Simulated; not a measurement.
```
CELL_PARAMETERS angstrom
     33.66085     0.00000     0.12397
     16.83043    19.43410    -1.54960
      0.00000     0.00000     2.97523
ATOMIC_POSITIONS crystal
  Li 0.06772 0.12437 0.09414
  Li 0.14891 0.12408 0.47754
  Li 0.00392 0.00156 0.04134
  Li 0.08884 0.99944 0.36001
  Li 0.17179 0.99768 0.71316
  Li 0.98455 0.12485 0.76302
  Li 0.31123 0.12550 0.21655
  Li 0.39184 0.12681 0.59270
  Li 0.25210 0.99935 0.09347
  Li 0.33328 0.00001 0.46243
  Li 0.41444 0.00069 0.83173
  Li 0.23008 0.12476 0.84637
  Li 0.18443 0.37766 0.38320
  Li 0.26458 0.38000 0.79269
  Li 0.12689 0.24939 0.23036
  Li 0.20797 0.25027 0.59999
  Li 0.28815 0.25219 0.98562
  Li 0.10491 0.37460 0.98532
  Li 0.06119 0.63212 0.79672
  Li 0.14540 0.63038 0.09517
  Li 0.99896 0.50392 0.22245
  Li 0.08187 0.50295 0.82879
  Li 0.16197 0.50649 0.26751
  Li 0.97604 0.63088 0.63208
  Li 0.55782 0.12431 0.29311
  Li 0.64310 0.12301 0.61518
  Li 0.49560 0.00065 0.21041
  Li 0.57790 0.00020 0.56490
  Li 0.66244 0.99917 0.90165
  Li 0.47353 0.12654 0.96236
  Li 0.43412 0.37371 0.47834
  Li 0.51951 0.37069 0.79667
  Li 0.36904 0.25338 0.37096
  Li 0.45324 0.25063 0.71994
  Li 0.53852 0.24765 0.04647
  Li 0.34865 0.37768 0.14767
  Li 0.31566 0.62250 0.72444
  Li 0.40037 0.61934 0.05356
  Li 0.24602 0.50434 0.60891
  Li 0.33119 0.50029 0.92849
  Li 0.41635 0.49627 0.24230
  Li 0.23039 0.62669 0.40639
  Li 0.19328 0.87249 0.94430
  Li 0.27562 0.87198 0.31366
  Li 0.12714 0.75310 0.85233
  Li 0.21271 0.74915 0.17745
  Li 0.29759 0.74581 0.51763
  Li 0.10827 0.87604 0.60758
  Li 0.81354 0.12545 0.16483
  Li 0.89937 0.12571 0.44262
  Li 0.74802 0.99932 0.18717
  Li 0.83341 0.00031 0.45751
  Li 0.91849 0.00204 0.73191
  Li 0.72829 0.12419 0.89412
  Li 0.69031 0.37190 0.26368
  Li 0.77625 0.37136 0.51135
  Li 0.62363 0.24726 0.34367
  Li 0.70854 0.24916 0.60077
  Li 0.79483 0.24886 0.84735
  Li 0.60419 0.37149 0.06904
  Li 0.56371 0.62252 0.05522
  Li 0.64683 0.61975 0.49333
  Li 0.50082 0.49367 0.54997
  Li 0.58612 0.49391 0.73482
  Li 0.67209 0.49376 0.89866
  Li 0.48242 0.62016 0.44365
  Li 0.43645 0.87524 0.07847
  Li 0.51796 0.87442 0.46538
  Li 0.37946 0.74608 0.90391
  Li 0.45809 0.75023 0.32544
  Li 0.54011 0.74833 0.72805
  Li 0.35519 0.87468 0.70981
  Li 0.94086 0.37721 0.16764
  Li 0.02273 0.37747 0.55977
  Li 0.88031 0.24886 0.13132
  Li 0.96353 0.25010 0.46208
  Li 0.04515 0.25101 0.83393
  Li 0.85919 0.37400 0.82456
  Li 0.80931 0.62676 0.14689
  Li 0.89086 0.63007 0.45204
  Li 0.75431 0.49625 0.19192
  Li 0.83539 0.50047 0.50295
  Li 0.91660 0.50407 0.83086
  Li 0.72834 0.62243 0.83254
  Li 0.68218 0.87515 0.20214
  Li 0.76692 0.87574 0.50083
  Li 0.62225 0.74673 0.14227
  Li 0.70398 0.74909 0.50190
  Li 0.78628 0.75241 0.82565
  Li 0.59969 0.87393 0.85220
  Li 0.93803 0.87759 0.00441
  Li 0.02290 0.87844 0.28923
  Li 0.87157 0.75249 0.09566
  Li 0.95739 0.75358 0.29005
  Li 0.04203 0.75525 0.53933
  Li 0.85297 0.87552 0.75775
```

Relaxed with PBE.

Problem. Which line defects does this cell hold, and where do they run?

Solution. Li (bcc), 1/2<111> screw dipole: two lines along the third cell vector, Burgers vector (0.00, 0.00, 2.98) Å and its opposite, glide plane {110}, near (x, y) = (10, 11) Å and (28, 11) Å.
